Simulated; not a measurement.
Hypothetical P4_2/nmc SnO2: pressure series

Base system: SnO2 (space group P4_2/nmc, No. 137; a hypothetical phase, not in the database extracts checked; of the tetragonal-zirconia type).

Space group P4₂/nmc, origin choice 1 (No. 137); a = 3.5578 Å, b = 3.5578 Å, c = 5.4027 Å, α = 90.00°, β = 90.00°, γ = 90.00°

```csv
atom,site,symmetry,x,y,z
Sn,2a,-4m2,0.0000,0.0000,0.0000
O,4d,2mm.,0.0000,0.5000,0.1820
```

Cell and atoms are relaxed at each pressure.

All numbers come from PBEsol, no spin-orbit coupling.

```tsv
pressure (GPa)	volume per atom (Å³/atom)
-2	11.555
-1	11.474
0	11.398
0.3	?
0.7	11.348
1.5	11.290
3	11.188
5	11.061
7.5	10.915
```

Task: Fit the third-order Birch–Murnaghan form P(V) = (3B₀/2)[(V₀/V)^(7/3) − (V₀/V)^(5/3)]·[1 + (3/4)(B₀′ − 4)((V₀/V)^(2/3) − 1)] (squares taken in P) to the rows shown and predict the withheld row.

Result: Least squares on the printed values gives V₀ = 11.398 Å³/atom, B₀ = 153 GPa, B₀′ = 5.8; this predicts 11.376 Å³/atom, and the run gives 11.377 Å³/atom, in agreement.

Load acts through the strain it causes; cell and atoms are relaxed under it. Whether these cells are dynamically stable was not tested. No other phases were tried under pressure. No dispersion term is included in the PBEsol runs.
